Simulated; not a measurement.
This concerns the strain energy of Fe, cell A over cell B. The value is E(A) − E(B), in meV per atom.

A: Fe (distorted bcc, R-3m), 1 atom in the cell, strained: lattice held at the given values; spin state with PBE: net moment 2.2 μB a cell, k-point mesh 22×22×22 on the run's own vectors.
```yaml
crystal:
  lattice:
    - [2.47378, 0.00000, 0.00000]
    - [-0.81350, 2.33620, 0.00000]
    - [-0.81350, -1.14468, 2.03655]
  atoms:
    - { symbol: Fe, position: [0.00000, 0.00000, 0.00000] }
```

B: Fe (distorted bcc, R-3m), 1 atom in the cell, strained: lattice held at the given values; spin state with PBE: net moment 2.2 μB a cell, k-point mesh 23×23×23 on the run's own vectors.
```yaml
crystal:
  lattice:
    - [2.49033, 0.00000, 0.00000]
    - [-0.84108, 2.34400, 0.00000]
    - [-0.84108, -1.19538, 2.01628]
  atoms:
    - { symbol: Fe, position: [0.00000, 0.00000, 0.00000] }
```

All numbers come from an electronic-structure code, plane waves with PAW, the program's default PAW set, cutoff 420 eV, 500 eV for r2SCAN. The structures are at rest with PBE, within the held lattices; other levels are single points on them. Neutral cells; Fermi-Dirac smearing of at most 0.10 eV in the solids, energies taken to zero width. The lattices are those relaxed with PBE or held as stated, so at other levels the solids can be strained, which adds to the spread. A dispersion term (D3(BJ), or D4 for r2SCAN) was computed beside these levels and is taken off wherever the name lacks it. Nuclei at rest; no vibrational terms. Spin states are those reached from the starting moments, not proven ground states. The state moves with the level: A has a net moment of 2.7 μB with r2SCAN and 2.2 μB with PBE; B has a net moment of 2.6 μB with r2SCAN and 2.2 μB with PBE.

Q: Give the value at the level PBE.

A: 0 meV/atom for A less B, too close to call.

Q: What do the other levels give, and how wide is the spread?

A: 
```tsv
Method	value (meV/atom)	less PBE
r2SCAN	0	0
```

The levels span only 0 meV/atom, too little to tell them apart.
